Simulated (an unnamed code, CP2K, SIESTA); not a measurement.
Code comparison for ScCuO2 (P1, 8 atoms in the cell)

Self-consistent single point, at a second geometry (atoms moved at random). First geometry:

```
ScCuO2
1.0
    3.22138     0.00000     0.00000
   -1.61069     2.78980     0.00000
    0.00000     0.00000    11.38010
Sc Cu O
2 2 4
Cartesian
  0.00000   0.00000   0.00000
  0.00000   0.00000   5.69005
  1.61069   0.92993   8.53508
  0.00000   1.85987   2.84503
  0.00000   1.85987   4.66971
  1.61069   0.92993   6.71039
  1.61069   0.92993  10.35976
  0.00000   1.85987   1.02034
```

Second geometry:
```xyz
8
Lattice="3.2214 0.0000 0.0000 -1.6107 2.7898 0.0000 0.0000 0.0000 11.3801" Properties=species:S:1:pos:R:3 pbc="T T T"
Sc     0.0286    -0.0150    -0.0207
Sc     0.0074    -0.0008     5.7230
Cu     1.5653     0.9818     8.4994
Cu     0.0162     1.8692     2.8233
O     -0.0038     1.8584     4.6620
O      1.6153     0.8662     6.7131
O      1.6314     0.9206    10.3987
O     -0.0285     1.8891     1.0316
```

Shared settings, as the unnamed code writes them: kpoints.mp_grid.grid = 11 11 3; scf.occupations.method = fermi_dirac; scf.occupations.width = 0.05 eV. Potentials and cutoffs stand in the table.

| code | model | ΔF from the first geometry (meV/atom) | pressure (GPa) | largest force (eV/Å) | gap on the mesh (eV) | cutoff |
|---|---|---|---|---|---|---|
| unnamed code | LDA (PW92), PAW files made with PBE | 15.5 | -8.13 | 1.399 | 2.068 | 420 eV |
| SIESTA | LDA PW92, numerical atomic orbitals DZP, PseudoDojo LDA standard norm-conserving potentials (rewritten from UPF to PSML) | 16.1 | -8.99 | 1.446 | 2.118 | grid 400 Ry |
| CP2K | LDA (Pade form), GPW, DZVP-MOLOPT-SR-GTH basis, GTH-PADE potentials (GTH_POTENTIALS) | 15.5 | -6.37 | 1.378 | 2.050 | grid 600 Ry |

Size of the force on each atom (eV/Å): Sizes of forces hide their directions.

```
code      Sc1    Sc2    Cu3    Cu4     O5     O6     O7     O8
------  -----  -----  -----  -----  -----  -----  -----  -----
unnamed  0.752  0.953  1.258  0.583  0.295  0.460  1.399  0.609
SIESTA  0.814  1.030  1.446  0.669  0.660  0.619  1.175  1.018
CP2K    0.770  0.967  1.378  0.643  0.599  0.562  1.186  0.931
```

Gaps are read on the mesh.

The spread over the programs that give each value: ΔF from the first geometry within 0.6 meV/atom; pressure within 2.62 GPa; largest force within 0.068 eV/Å; gap on the mesh within 0.068 eV.

SIESTA and CP2K use small atom-centred bases, whose incompleteness enters pressures, forces and empty levels differently from a plane-wave cutoff. The unnamed code's pressure is given at a fixed set of plane waves, as the other plane-wave codes print theirs; with its correction for the finite basis it is -7.72 GPa (the shift of 0.42 GPa shows how far the cutoff is from converged).

The starting cell comes from a database of computed structures (which also holds hypothetical and non-ambient phases and stackings), without a prior relaxation at this level. For this run, on top of that: atoms moved at random.

Keys are those of the unnamed code.
